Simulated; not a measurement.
Start from WS$_{2}$ in the 2H-MoS2 type structure (space group P6_3/mmc, No. 194; a = 3.115 Å, c = 11.773 Å; layered, stacked along the Cartesian z axis).

Modification: a hydrostatic pressure of 4.2 GPa.

Levels (PAW): PBEsol-D3(BJ) (420 eV, no spin-orbit coupling); r2SCAN (500 eV, no SOC).

The geometry is relaxed with PBEsol-D3(BJ).

| Quantity | Value |
|---|---|
| PBEsol-D3(BJ) width of the top valence band | 2.19 eV |
| PBEsol-D3(BJ) lowest conduction level above the VBM at special points | K 1.12 eV; H 1.28 eV; Γ 2.05 eV; A 2.10 eV |
| PBEsol-D3(BJ) smallest direct gap | 1.86 eV |

With r2SCAN at the same geometry, the width of the top valence band grows by 0.09 eV, from 2.19 eV to 2.28 eV; the lowest conduction level above the VBM at special points becomes K 1.35 eV; H 1.38 eV; Γ 2.14 eV; A 2.24 eV (PBEsol-D3(BJ): K 1.12 eV; H 1.28 eV; Γ 2.05 eV; A 2.10 eV); the smallest direct gap increases by 0.27 eV to 2.13 eV.

Single points use the geometry relaxed with PBEsol-D3(BJ). Their cutoffs differ, which shifts pressures a little. With W present, leaving out spin-orbit coupling can change the band edges. Load acts through the strain it causes; cell and atoms are relaxed under it. Stability against distortions was not tested.
